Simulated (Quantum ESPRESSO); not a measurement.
Variants of one calculation on a (110) slab of Sc (cut from a parent of space group no. 194; 14 atoms in the cell)

```yaml
crystal:
  lattice:
    - [5.23338, 0.00000, 0.00000]
    - [0.00000, 5.59453, 0.00000]
    - [0.00000, 0.00000, 23.87360]
  atoms:
    - { symbol: Sc, position: [0.75000, 0.93627, 0.29321] }
    - { symbol: Sc, position: [0.25000, 0.26961, 0.29321] }
    - { symbol: Sc, position: [0.75000, 0.43628, 0.36214] }
    - { symbol: Sc, position: [0.25000, 0.76961, 0.36214] }
    - { symbol: Sc, position: [0.75000, 0.93627, 0.43107] }
    - { symbol: Sc, position: [0.25000, 0.26961, 0.43107] }
    - { symbol: Sc, position: [0.75000, 0.43628, 0.50000] }
    - { symbol: Sc, position: [0.25000, 0.76961, 0.50000] }
    - { symbol: Sc, position: [0.75000, 0.93627, 0.56893] }
    - { symbol: Sc, position: [0.25000, 0.26961, 0.56893] }
    - { symbol: Sc, position: [0.75000, 0.43628, 0.63786] }
    - { symbol: Sc, position: [0.25000, 0.76961, 0.63786] }
    - { symbol: Sc, position: [0.75000, 0.93627, 0.70679] }
    - { symbol: Sc, position: [0.25000, 0.26961, 0.70679] }
```

Base run A: PBE, SSSP 1.1.2 efficiency (PBE) pseudopotentials (Quantum ESPRESSO), self-consistent single point.

Its settings: ecutwfc = 60 Ry; occupations = smearing; smearing = gauss; degauss = 0.0099958 Ry; mixing_mode = local-TF; potentials = {Sc: Sc_ONCV_PBE-1.0.oncvpsp.upf}; K_POINTS = automatic 4 3 1 0 0 0; conv_thr = 1e-10 Ry; mixing_beta = 0.5.

The starting cell comes from a database of computed structures (which also holds hypothetical and non-ambient phases and stackings), without a prior relaxation at this level. The slab is cut from that crystal, and its faces are unrelaxed. Its lattice was rescaled in the plane by a random factor within 2.5 % of one. Without a gap this mesh is coarse (it stands for a supercell whose shortest in-plane vector is 17 Å).

ΔF is the free energy per atom less that of run A. A dash stands where there is no value to compare (another energy zero or no entropy term, no result, no spin, no clean gap, or a mesh too coarse for one). Total energies depend on the potentials, the functional and any Hubbard or dispersion term, so they are compared only between runs that share all of them.

Run A gave: largest force (eV/Å) 0.385; k-points 6.

Runs:
- B: nosym: default → true
- C: input_dft: default → vdw-df2 [vdW-DF2]
- D: vacuum of 18 angstrom (first run: 14 Å); tstress: true → default; tefield: default → true; dipfield: default → true; edir: default → 3; emaxpos: default → 0.97; eopreg: default → 0.05; and 1 further keys
- E: nbnd: default → 81
- F: vdw_corr: default → grimme-d3; dftd3_version: default → 4; dftd3_threebody: default → false [PBE-D3(BJ)]
- G: vacuum of 28 angstrom (first run: 14 Å)
- H: degauss: 0.0099958 Ry → 0.02205 Ry

Problem. What does run F change against A?

Solution. The largest force goes from 0.385 to 0.442 eV/Å.

Problem. What does run H change against A?

Solution. The free energy falls by 38.3 meV/atom and the largest force goes from 0.385 to 0.470 eV/Å.

Problem. What does run C change against A?

Solution. The largest force goes from 0.385 to 0.333 eV/Å.

| run | ΔF (meV/atom) | largest force (eV/Å) | k-points |
|---|---|---|---|
| A | 0.00 | 0.385 | 6 |
| B | 0.00 | 0.385 | 7 |
| C | – | 0.333 | 6 |
| D | 0.00 | 0.385 | 7 |
| E | 0.07 | 0.386 | 6 |
| F | – | 0.442 | 6 |
| G | 0.00 | 0.385 | 6 |
| H | -38.3 | 0.470 | 6 |
